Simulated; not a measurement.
A working input for the (100) slab of FeO (cut from a parent of space group no. 225; 8 atoms in the cell) (DFT, PBE, plane waves, PAW files):

Input:
```yaml
# FeO
crystal:
  lattice:
    - [3.039913, 0.000000, 0.000000]
    - [-3.039913, 3.039913, 0.000000]
    - [0.000000, 0.000000, 16.393600]
  atoms:
    - { symbol: Fe, position_ang: [0.000000, 0.000000, 7.131200], spin: 4.0 }
    - { symbol: Fe, position_ang: [-1.519956, 1.519956, 4.999999], spin: 4.0 }
    - { symbol: Fe, position_ang: [0.000000, 0.000000, 11.393601], spin: 4.0 }
    - { symbol: Fe, position_ang: [-1.519956, 1.519956, 9.262400], spin: 4.0 }
    - { symbol: O, position_ang: [0.000000, 0.000000, 4.999999] }
    - { symbol: O, position_ang: [-1.519956, 1.519956, 7.131200] }
    - { symbol: O, position_ang: [0.000000, 0.000000, 9.262400] }
    - { symbol: O, position_ang: [-1.519956, 1.519956, 11.393601] }
basis:
  ecutwfc: 420.0
kpoints:
  mp_grid:
    grid: [11, 11, 1]
hamiltonian:
  xc: pbe
  pseudopotentials:
    paw: { folder: ./paw }
    kind: paw
magnetization:
  spin_polarized: true
scf:
  occupations:
    method: gaussian
    width: 0.05
output:
  forces: true
  eigenvalues: true
  stress: true
```

The run converged in 13 iterations: free energy E − TS (on the zero of these files) -20187.7166 eV; Fermi level (on the code's own zero) 6.17 eV; pressure averaged over the cell with its vacuum -2.54 GPa; largest force (vector length) 0.717 eV/Å; size of the cell's spin moment 16.02 μB. Each of these slips is then made, one at a time:

(1)
fractional positions typed under position_ang

(2)
```diff
-    kind: paw
+    kind: paw_fr
+  spin_orbit: true
```

Problem. How does each altered input end?

Solution. 
(1) Fractional and Cartesian coordinates mixed up. The run ended without a result after 14 iterations.
```
refused after 14 iterations: one_centre_occupation = 3.24e0 (threshold 2.00e0); read on the Fe atom at site 2 (counted from 0), in its partial waves of l = 1. The loop had accepted its state. The figure is how many electrons the atom's PAW partial-wave expansion lays in one spin orbital inside its sphere. Of a state that the partial waves describe, [...]
```

(2) Spin-orbit coupling without the non-collinear switch. The program stopped before any SCF iteration, with the message: Error: inconsistent input (magnetization.spin_orbit, magnetization.noncollinear): true requires noncollinear: true — spin–orbit coupling acts on 2-spinor wavefunctions; set both flags.

The starting cell comes from a database of computed structures (which also holds hypothetical and non-ambient phases and stackings), without a prior relaxation at this level. The slab is cut from that crystal, and its faces are unrelaxed. Its lattice was rescaled in the plane by a random factor within 2.5 % of one. The magnetic order is ferromagnetic, as typed in the start, whereas bulk FeO is antiferromagnetic; other orders were not searched systematically.

Left out of this page: 1 run of the series outside the window shown, repeating another row's setting, or not comparable; 2 runs of the series with a known weakness of the program.
